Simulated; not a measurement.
**Band offsets of BeTe against AlAs**

Offsets in eV, BeTe less AlAs, by the potential line-up in superlattices of n layers of AlAs and m of BeTe; unequal periods and cells without a usable line-up are left out; lattices are PBE's; HSE06 edges stand on the PBE line-up; where a layer carries a field, the mean of both interfaces. Materials are held in the type named, stable or not.

Methods: PBE (plane waves to 420 eV, PAW); HSE06 (plane waves to 420 eV, PAW). Geometries and values that name no level are of the first. Spin–orbit coupling is left out; with elements this heavy it can move edges by tenths of an eV. HSE06 ran on meshes of its own (5×5×4, 5×4×5); its edges and gaps are taken over the mesh and over extra points off it, mostly where PBE has its edges.

```
type and plane         in-plane lattice  n/m        interfaces  ΔEv PBE  ΔEc PBE  ΔEv HSE06   ΔEc HSE06
---------------------  ----------------  ---  ----------------  -------  -------  ---------  ----------
(1) zinc blende (001)              AlAs  6/6  mixed-cation 2x1    -0.28    +0.12      -0.30       +0.15
(2) zinc blende (110)              AlAs  7/7             plain    +0.11    +0.59      +0.09       +0.62
(3) zinc blende (110)              BeTe  7/7             plain    -0.01    +0.65      -0.01  (withheld)
(4) zinc blende (110)                Ge  7/7             plain    +0.09    +0.58      +0.08       +0.61
```

Question: Fill in the missing entries.

Answer: 
- (3) zinc blende (110), ΔEc HSE06: +0.69
